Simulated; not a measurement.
The reference is SiC in the zinc blende structure (space group F-43m, No. 216; a = 4.357 Å). Axes: x, y, z lie along the cube axes.

Structures relaxed with PBEsol (PAW; 420 eV plane waves; scalar-relativistic without spin-orbit coupling).

Base:

Simulated powder pattern, Cu Kα, λ = 1.54184 Å (kinematic, ideal powder, no thermal factors, no anomalous dispersion; the 14 strongest lines at most, above 2 %, up to 2θ = 90°):

```json
[
 {"2θ (°)": "35.69", "I/Imax (%)": "100", "hkl": "(111)"},
 {"2θ (°)": "41.45", "I/Imax (%)": "18", "hkl": "(200)"},
 {"2θ (°)": "60.06", "I/Imax (%)": "46", "hkl": "(220)"},
 {"2θ (°)": "71.87", "I/Imax (%)": "35", "hkl": "(311)"},
 {"2θ (°)": "75.61", "I/Imax (%)": "5.0", "hkl": "(222)"}
]
```

After one change:

Simulated powder pattern, Cu Kα, λ = 1.54184 Å (kinematic, ideal powder, no thermal factors, no anomalous dispersion; the 14 strongest lines at most, above 2 %, up to 2θ = 90°):

```tsv
2θ (°)	I/Imax (%)
35.95	100
41.01	6.3
42.11	12
60.23	31
61.07	15
71.41	12
72.95	23
76.21	5.0
88.94	2.6
```

Q: Which of these changes matches the shifts?
A) biaxial strain −1.50 %, plane normal [001], relaxed out of plane
B) biaxial strain −3.00 %, plane normal [001], relaxed out of plane
C) biaxial strain +0.50 %, plane normal [001], relaxed out of plane
D) biaxial strain +3.00 %, plane normal [001], relaxed out of plane

A: A, biaxial strain −1.50 %, plane normal [001], relaxed out of plane. Its volume per atom is 10.13 Å³ against 10.34 Å³, and its space group is I-4m2 (No. 119).

No phonon test of stability was made.
